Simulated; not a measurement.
The reference is ZnSe in the zinc blende structure (space group F-43m, No. 216; a = 5.665 Å).

Calculations: DFT with r2SCAN, PAW potentials and a 500 eV plane-wave cutoff, without spin-orbit coupling.

Carriers are added at fixed cell with a uniform background; the Fermi–Dirac width is that of 300 K.

One change was made to it. Results:

```tsv
quantity	base	after
Fermi level relative to the doped band's edge (positive inside the band; to 0.05 eV)	–	+1.70 eV
gap between the host's bands	1.87 eV	1.78 eV
gap character	direct at Γ	direct at Γ
```

Name the change that was made.
(A) electrons 5.0×10^21 cm⁻³
(B) electrons 1.0×10^22 cm⁻³
(C) holes 1.0×10^21 cm⁻³
(D) holes 1.0×10^22 cm⁻³

A, electrons 5.0×10^21 cm⁻³. For comparison, the Fermi level from band edge in the other runs: holes 1.0×10^21 cm⁻³ gives +0.20 eV; electrons 1.0×10^22 cm⁻³ gives +2.00 eV; holes 1.0×10^22 cm⁻³ gives +0.70 eV.

Charged cell with a jellium background: band edges are those of the host's band count, energies are not comparable with the neutral cell, and many-body gap narrowing is missing. Relaxations started from symmetric cells, and stability against distortions was not tested.
